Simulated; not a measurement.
N on an anion site across 6 hosts. Computed with PBE, PAW (plane waves to 420 eV). Charged cells are image-corrected; levels hold to tenths of an eV, spin–orbit coupling is left out, only levels at least 0.1 eV inside the gap count, hosts with a level within 0.25 eV of an edge are left out, and each defect is the lowest state found from one start.

```json
[
 {"host": "wurtzite ZnO", "site at the start": "the O site", "sites, k-points": "96, 2×2×2 shifted", "gap (eV)": "0.74", "localised charge states": "0, −1", "levels above the VBM (eV)": "(0/−1) 0.44"},
 {"host": "beta Ga2O3", "site at the start": "the O(1) site", "sites, k-points": "120, 2×2×2 shifted", "gap (eV)": "2.01", "localised charge states": "0, −1", "levels above the VBM (eV)": "(0/−1) 1.65"},
 {"host": "metastable alpha Ga2O3", "site at the start": "the O site", "sites, k-points": "120, 2×2×2 Γ-centred", "gap (eV)": "2.40", "localised charge states": "0, −1", "levels above the VBM (eV)": "(0/−1) 1.03"},
 {"host": "HfSiO4 (I4_1/amd)", "site at the start": "the O site", "sites, k-points": "96, 2×2×2 shifted", "gap (eV)": "5.31", "localised charge states": "+1, 0, −1", "levels above the VBM (eV)": "(+1/0) 0.29; (0/−1) 1.33"},
 {"host": "rutile SnO2", "site at the start": "the O site", "sites, k-points": "72, 2×2×2 shifted", "gap (eV)": "0.68", "localised charge states": "0", "levels above the VBM (eV)": "none; 0 throughout"},
 {"host": "3C silicon carbide", "site at the start": "the C site", "sites, k-points": "64, 2×2×2 shifted", "gap (eV)": "1.37", "localised charge states": "+1", "levels above the VBM (eV)": "none; +1 throughout"}
]
```

The lowest level as a share of the gap: HfSiO4 (I4_1/amd): 0.29 / 5.31, the smallest share; metastable alpha Ga2O3: 1.03 / 2.40 = 0.43; wurtzite ZnO: 0.44 / 0.74 = 0.59; beta Ga2O3: 1.65 / 2.01 = 0.82. No level in rutile SnO2, 3C silicon carbide.
